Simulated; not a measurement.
Base system: a 12-atom supercell of W in the bcc (W type) structure (space group Im-3m, No. 229; a = 3.1835 Å) at its relaxed geometry.

Level of theory: PBE, PAW, cutoff 420 eV, no SOC.

One neutral defect a cell, atoms relaxed at fixed cell.

One change was made to it. Results:

```tsv
quantity	base	after
largest displacement of a host atom from its site in the perfect cell	–	0.02 Å
pressure	0.1 GPa	-5.6 GPa
```

Question: Which change produced these results?
A) W interstitial (started 1.61 Å from the nearest host atom)
B) Bi on a W site, symmetric start
C) Cr on a W site

Answer: C, Cr on a W site. For comparison, the pressure in the other runs: W interstitial (started 1.61 Å from the nearest host atom) gives 42.5 GPa; Bi on a W site, symmetric start gives 10.1 GPa.

Other magnetic orders, which the real material may have, were not ruled out. In so small a cell the defect repeats every few ångströms: this is an ordered compound, not a dilute defect. Defects with a symmetric start kept the site's symmetry and may sit on a saddle; the others started slightly shaken. Starting moments died away, wholly or in part, for Cr on a W site; another magnetic solution may exist. Spin-polarised in the final run: Cr on a W site; the other runs are not.
